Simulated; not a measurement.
A calculation on cubic perovskite CsPbCl3 (cubic high-temperature phase) returned lattice constant a 5.677 Å, formation enthalpy -1.634 eV/atom.

Problem. Which level of theory produced these numbers?
(A) r²SCAN-D4
(B) rVV10
(C) LDA
(D) PBE-D4

Solution. D, PBE-D4. In the relaxed PBE-D4 cell a distance lies near a switch of the dispersion term, which can shift the lattice constant.

The others give: rVV10 5.672 Å, -1.702 eV/atom; LDA 5.521 Å, -1.651 eV/atom; r²SCAN-D4 5.654 Å, -1.797 eV/atom.

Unless a cell is named, each level is at its own relaxed cell (LDA 33.65, PBE-D4 36.59, r²SCAN-D4 36.14, rVV10 36.50 Å³/atom).

Caveats: the relaxation could not lower the start's symmetry, so the cell can be a saddle point above a distorted one (rVV10, LDA, r²SCAN-D4, PBE-D4). The program's density-functional and Hartree–Fock values are scalar-relativistic unless marked +SOC, with PAW data made under PBE.
